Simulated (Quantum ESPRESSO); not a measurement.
A self-consistent single point of ZrSiO₄ (I4_1/amd, 12 atoms in the cell) with Quantum ESPRESSO.

Method of the run: PBE, PseudoDojo standard norm-conserving (PBE) pseudopotentials (plane waves; Quantum ESPRESSO).

The change in words: lattice scaled by 1.03; ecutwfc: 85 Ry → 51 Ry. Reference geometry:
```yaml
crystal:
  lattice:
    - [-3.29966, 3.29966, 2.98837]
    - [3.29966, -3.29966, 2.98837]
    - [3.29966, 3.29966, -2.98837]
  atoms:
    - { symbol: Zr, position: [0.00000, 0.00000, 0.00000] }
    - { symbol: Zr, position: [0.75000, 0.25000, 0.50000] }
    - { symbol: Si, position: [0.50000, 0.50000, 0.00000] }
    - { symbol: Si, position: [0.25000, 0.75000, 0.50000] }
    - { symbol: O, position: [0.13668, 0.32070, 0.81598] }
    - { symbol: O, position: [0.07070, 0.75472, 0.68402] }
    - { symbol: O, position: [0.50472, 0.32070, 0.18402] }
    - { symbol: O, position: [0.07070, 0.38668, 0.31598] }
    - { symbol: O, position: [0.61332, 0.92930, 0.68402] }
    - { symbol: O, position: [0.67930, 0.86332, 0.18402] }
    - { symbol: O, position: [0.24528, 0.92930, 0.31598] }
    - { symbol: O, position: [0.67930, 0.49528, 0.81598] }
```

Reference input (self-consistent single point, DFT, PBE, plane waves, PseudoDojo standard norm-conserving (PBE) pseudopotentials): ecutwfc = 85 Ry; occupations = fixed; potentials = {Zr: Zr.upf, Si: Si.upf, O: O.upf}; K_POINTS = automatic 3 3 3 0 0 0; nbnd = 46; conv_thr = 1e-09 Ry. This run's input differs from it in these lines:

```diff
@@ -12,3 +12,3 @@
   ntyp = 3
-  ecutwfc = 85
+  ecutwfc = 51
   occupations = 'fixed'
@@ -24,5 +24,5 @@
 CELL_PARAMETERS {angstrom}
-  -3.2996590000     3.2996590000     2.9883720000
-   3.2996590000    -3.2996590000     2.9883720000
-   3.2996590000     3.2996590000    -2.9883720000
+  -3.3986490000     3.3986490000     3.0780230000
+   3.3986490000    -3.3986490000     3.0780230000
+   3.3986490000     3.3986490000    -3.0780230000
 ATOMIC_POSITIONS {crystal}
```

The program printed (abridged):

```
     Self-consistent Calculation

     iteration #  1     ecut=    51.00 Ry     beta= 0.70

     total energy              =    -483.60763459 Ry
     estimated scf accuracy    <       3.36296268 Ry

     iteration #  2     ecut=    51.00 Ry     beta= 0.70

     total energy              =    -483.88139898 Ry
     estimated scf accuracy    <       5.59771074 Ry

     iteration #  3     ecut=    51.00 Ry     beta= 0.70

     total energy              =    -485.10996181 Ry
     estimated scf accuracy    <       0.17946689 Ry

   [... 7 blocks of this kind left out ...]

     iteration # 11     ecut=    51.00 Ry     beta= 0.70

     total energy              =    -485.14695186 Ry
     estimated scf accuracy    <          2.7E-09 Ry

     iteration # 12     ecut=    51.00 Ry     beta= 0.70
     End of self-consistent calculation

     highest occupied, lowest unoccupied level (ev):     7.0848   11.4360

!    total energy              =    -485.14695186 Ry
     estimated scf accuracy    <          6.4E-10 Ry

     convergence has been achieved in  12 iterations

     Forces acting on atoms (cartesian axes, Ry/au):

     atom    1 type  1   force =     0.00000000    0.00000000    0.00000000
     atom    2 type  1   force =    -0.00000000    0.00000000   -0.00000000
     atom    3 type  2   force =    -0.00000000    0.00000000   -0.00000000
     atom    4 type  2   force =    -0.00000000    0.00000000   -0.00000000
     atom    5 type  3   force =    -0.00000000    0.01423558    0.00361870
     atom    6 type  3   force =    -0.01423558    0.00000000    0.00361870
   [... lines left out ...]

     Total force =     0.041545     Total SCF correction =     0.000024

          total   stress  (Ry/bohr**3)                   (kbar)     P=     -368.57
  -0.00245011  -0.00000000   0.00000000         -360.42       -0.00        0.00
   0.00000000  -0.00245011   0.00000000            0.00     -360.42        0.00
   0.00000000   0.00000000  -0.00261630            0.00        0.00     -384.87

   JOB DONE.
```

The run converged in 12 iterations. Against the reference run the free energy goes up by 381 meV/atom, the pressure goes from 6.88 to -36.86 GPa, the largest force goes from 0.350 to 0.378 eV/Å and the gap on the mesh goes from 4.827 to 4.351 eV. Both changes act together: 51 Ry is too low for these potentials, so much of the rise in energy and of the negative pressure is basis-set error (Pulay stress in the pressure), not the crystal's response to stretching.

The starting cell comes from a database of computed structures (which also holds hypothetical and non-ambient phases and stackings), without a prior relaxation at this level. Its lattice was rescaled by a random factor within 2.5 % of one. For this run, on top of that: lattice scaled by 1.03.
